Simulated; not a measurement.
**What H interstitial (started 1.80 Å from the nearest host atom), symmetric start does to C**

Start from an 8-atom supercell of C in the graphite type structure (space group P6_3/mmc, No. 194; a = 2.455 Å, c = 6.670 Å; layered, stacked along the Cartesian z axis) at its relaxed geometry.

Modification: a neutral H interstitial (started 1.80 Å from the nearest host atom), symmetric start, atoms relaxed at fixed cell.

Calculations: r2SCAN+rVV10 (PAW, no SOC), earlier PAW set. k-mesh 6×10×4 (Γ-centred); smearing 0.05 eV (Fermi–Dirac).

The pressure goes from zero to 6.6 GPa and the two carbon layers slide against each other in the plane, which makes up most of the host atoms' displacement. The final site of the added atom is 1 C at 1.13 Å.

Final structure:

```yaml
crystal:
  lattice:
    - [3.68282, -2.12628, 0.00000]
    - [1.22761, 2.12628, 0.00000]
    - [0.00000, 0.00000, 6.67049]
  atoms:
    - { symbol: C, position: [0.07837, 0.00000, 0.27896] }
    - { symbol: C, position: [0.57812, 0.50000, 0.27742] }
    - { symbol: C, position: [0.93143, 0.00000, 0.74611] }
    - { symbol: C, position: [0.44482, 0.50000, 0.74567] }
    - { symbol: C, position: [0.91075, 0.50000, 0.27900] }
    - { symbol: C, position: [0.41149, 0.00000, 0.27660] }
    - { symbol: C, position: [0.10375, 0.50000, 0.78295] }
    - { symbol: C, position: [0.60638, 0.00000, 0.74391] }
    - { symbol: H, position: [0.10156, 0.50000, 0.95272] }
```

The cell is small, so the values are those of an ordered compound at a high defect concentration; dilute-limit values will differ. The mesh was chosen for an insulator and is coarse for the gapless case. The defect started on the symmetric site and kept its symmetry, so it may sit on a saddle. The final runs are not spin-polarised. The defect cell has an odd number of electrons, so it could carry a magnetic moment, which was not tried.
